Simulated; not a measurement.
**AgI (space group P6_3mc, No. 186; layered polymorph of I–Ag–Ag–I slabs stacked along the Cartesian z axis, not the wurtzite β-AgI of the same space group)**

```xyz
8
Lattice="4.4352 0.0000 0.0000 -2.2176 3.8410 0.0000 0.0000 0.0000 14.6108" Properties=species:S:1:pos:R:3 pbc="T T T"
Ag     0.0000     0.0000     4.6980
Ag     0.0000     0.0000    12.0035
Ag     2.2176     1.2803     6.2638
Ag     0.0000     2.5607    13.5692
I      0.0000     0.0000     0.2686
I      0.0000     0.0000     7.5740
I      2.2176     1.2803     3.3805
I      0.0000     2.5607    10.6859
```

Method: PBE-D3(BJ), scalar-relativistic without spin-orbit coupling. k-mesh 9×9×3 (Γ-centred); smearing 0.05 eV (Fermi–Dirac).

| Quantity | Value |
|---|---|
| Volume per atom | 31.11 Å³ |
| Density | 6.27 g/cm³ |
| Band gap | 1.45 eV, direct at Γ |
| Electron mass | 0.17 mₑ along c, 0.24 mₑ across |
| Lowest conduction-band minima above the VBM | Γ 1.45 eV; M (1/2, 0, 0) 2.61 eV |
| Total energy | -7552.328 eV/atom (σ→0; compares only within this code and set-up) |

With I present, leaving out spin-orbit coupling can change the band edges. Effective masses come from finite differences of ±0.01 Å⁻¹. No phonon test of stability was made.
